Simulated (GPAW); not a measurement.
## σyy against uniaxial strain in zinc-blende InP (space group 216): C12 (GPAW, PBE)

```
CELL_PARAMETERS angstrom
      0.00000     2.97591     2.97591
      2.93127     0.00000     2.97591
      2.93127     2.97591     0.00000
ATOMIC_POSITIONS crystal
  In 0.00000 0.00000 0.00000
  P  0.75000 0.75000 0.75000
```

Method of the run: PBE, GPAW PAW datasets PBE (gpaw-data 1.0.1) (plane waves; GPAW). Settings: mode = pw; ecut = 585 eV; xc = PBE; kpts = 12 12 12; mesh shift (steps) = 0 0 0; occupations.name = fermi-dirac; occupations.width = 0.01 eV; nbands = -6; convergence.density = 1e-06 e/electron; convergence.energy = 1e-06 eV/electron; convergence.bands = -4; symmetry.symmorphic = false; symmetry.tolerance = 0.0005; maxiter = 120. The cell above is the first row's. The rows stretch one cube axis (x) by the strain ε and hold the other two. Stress is positive in tension. In all rows fractional positions and the k mesh are held.

```csv
ε (%),σyy (GPa)
-1.5,?
-1.0,-0.42
-0.5,-0.18
0.0,0.06
0.5,0.28
1.0,0.50
1.5,0.71
2.0,0.91
```

Task: Using a parabola, estimate the missing σyy at ε = -1.5 from the other rows, showing the fit.

Result: Least squares gives σyy = 0.056 + 0.4602·ε - 0.0167·ε². Residuals (row less fit): 0.001, -0.002, 0.004, -0.002, 0.001, 0.001, 0.000; standard error 0.003 (degrees of freedom: 4). The slope at ε = 0, 0.4602 GPa per cent, gives C12 ≈ 100 × 0.4602 = 46 GPa, for the static lattice. At the withheld row, σyy = 0.056 + 0.4602 × (-1.5) - 0.0167 × (-1.5)² = -0.672 GPa. The calculation gives -0.68 GPa, 0.008 GPa below the prediction (0.5 % of the range of σyy in the table). The row lies outside the fitted rows, so this is an extrapolation.

Carrying the step between the two nearest rows on in a straight line would have given -0.66, off by 0.02; series whose last step already gives the withheld value aren't shown. The reference cell has the volume at which an earlier scan in this program and functional put its minimum by a fit. The runs keep the symmetry of the cell, so they don't test it for distortions. The stress of 0.06 GPa in the unstrained cell is an offset from the finite plane-wave basis (Pulay stress), not a real pressure: the total energies of the rows have their minimum at ε = 0. By symmetry this strain leaves no force on the atoms; the largest in the rows is 0.000 eV/Å. Cutoffs and mesh are single choices, not tested for convergence of this quantity. Series with a scatter that would blur these digits, or in which a gap closes, are not shown. Strain series were run only where this level's volume lies within 10 % of a first guess from the measured size.
